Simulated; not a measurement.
Surface dipole of O on the unreconstructed (0001) surface of hexagonal WC (top plane W) against coverage, at the site 'over C at depth 1.4 Å', the lowest in the largest cell among the sites where it stayed whole and in place in three cells or more (slabs this thin don't tell apart sites within some 0.05 eV). Each cell holds one O; the change of the work function counts from the clean slab in the same cell, the adsorption energy from ½ O2(g) (no zero-point or thermal terms).

These are PBE (plane waves to 420 eV, PAW) values and carry that method's errors.

Slabs of 7 planes (8.4 Å), the lower half held, dipole-corrected, Fermi-Dirac smearing 0.1 eV, no spin-orbit coupling.

| area an adsorbate A (Å²) | k-mesh | Δφ (eV) | E_ads (eV) | height (Å) | moment of the cell (μB) |
|---|---|---|---|---|---|
| 29.6 | 6x6 | 0.14 | -4.55 | 1.21 | no spin |
| 14.8 | 6x12 | 0.51 | -4.55 | 1.21 | no spin |
| 7.4 | 12x12 | 2.01 | -4.43 | 1.21 | no spin |

### Question
Work out the dipole that each adsorbate adds along the outward normal, from the Helmholtz relation, and say how it changes with coverage.

### Answer
A sheet of dipoles p at n = 1/A per area shifts the vacuum level, Δφ = −e n p/ε₀, so p = −ε₀ A Δφ/e with ε₀ = 0.005526 e/(V·Å) and 1 e·Å = 4.803 D. A = 29.6 Å²: p = -0.023 e·Å = -0.11 D. A = 14.8 Å²: p = -0.042 e·Å = -0.20 D. A = 7.4 Å²: p = -0.082 e·Å = -0.39 D. The dipole points into the surface at the lowest coverage (positive end inward, raising the work function) and reaches 359 % of that size in the densest layer.

Topping's model of dipoles that weaken each other is not fitted: it wants three cells n × n with a clear dipole that keeps its sign and shrinks with coverage.

Binding. From the thinnest to the densest layer E_ads moves by 0.11 eV: binding is weaker in the densest layer, and the two thinner layers bind alike. The k-meshes are equally dense in all three cells, but the slabs are thin, which leaves some hundredths of an eV open.
